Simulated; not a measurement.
# A computed series for SrTiO3: element substitutions

The parent structure is SrTiO3 (space group I4/mcm, No. 140; a = 5.487 Å, c = 7.809 Å).

Each row replaces one element on all its sites; cell and atoms are relaxed.

Computed with DFT with PBEsol, PAW potentials and a 420 eV plane-wave cutoff, scalar-relativistic without spin-orbit coupling.

| change | band gap | c/a ratio | lattice parameter a |
|---|---|---|---|
| base | 1.97 eV | 1.423 | 5.487 Å |
| O → Se | zero | 1.573 | 6.685 Å |
| Ti → Zr | 3.71 eV | 1.451 | 5.736 Å |
| Ti → Re | zero | 1.419 | 5.554 Å |

Stability against distortions was not tested. As relaxed here, SrTiSe3 and SrReO3 are hypothetical phases, not in the database extracts checked. For SrZrO3 in this form, whether it has been made was not checked. Seeded moments were not kept for Ti → Re. No Hubbard U is applied, and correlation can decide whether such a compound is a metal. The final runs are not spin-polarised. This is not the structure that SrTiO3 has at room temperature and ambient pressure. The zero or small gap of SrTiSe3 can change with the level of theory.
